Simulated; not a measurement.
## A computed series for GaN: pressure series

Take GaN in the rock salt structure (space group Fm-3m, No. 225) as the base.

```cif
data_Ga4N4
_chemical_formula_sum 'Ga4 N4'
_space_group_name_H-M_alt 'Fm-3m'
_space_group_IT_number 225
_space_group_name_Hall '-F 4 2 3'
_cell_length_a 4.21947
_cell_length_b 4.21947
_cell_length_c 4.21947
_cell_angle_alpha 90.000
_cell_angle_beta 90.000
_cell_angle_gamma 90.000
loop_
_atom_site_label
_atom_site_type_symbol
_atom_site_symmetry_multiplicity
_atom_site_Wyckoff_symbol
_atom_site_fract_x
_atom_site_fract_y
_atom_site_fract_z
_atom_site_occupancy
Ga1 Ga 4 a 0.00000 0.00000 0.00000 1
N1 N 4 b 0.50000 0.50000 0.50000 1
```
(The calculation used a cell of 2 atoms; values per cell refer to that cell.)

Cell and atoms are relaxed at each pressure.

Levels (PAW): PBEsol (420 eV, scalar-relativistic without spin-orbit coupling); HSE06 (420 eV, no spin-orbit coupling).

Band gaps by level, all at the geometries relaxed with PBEsol:

```csv
case,PBEsol,HSE06
base,0.54 eV,1.89 eV
pressure −2 GPa,0.49 eV,1.82 eV
pressure −1 GPa,0.51 eV,1.85 eV
pressure 0.3 GPa,0.55 eV,1.90 eV
pressure 0.7 GPa,0.56 eV,1.91 eV
pressure 1.5 GPa,0.58 eV,1.93 eV
pressure 5 GPa,0.67 eV,2.04 eV
pressure 7.5 GPa,0.73 eV,2.12 eV
```

Single points use the geometry relaxed with PBEsol. HSE06 was sampled on its mesh, a few special points and the semilocal edge points, so its gap is an upper bound. Load acts through the strain it causes; cell and atoms are relaxed under it. No phonon test of stability was made. Competing high-pressure phases were not computed. This is not the structure that GaN has at room temperature and ambient pressure.
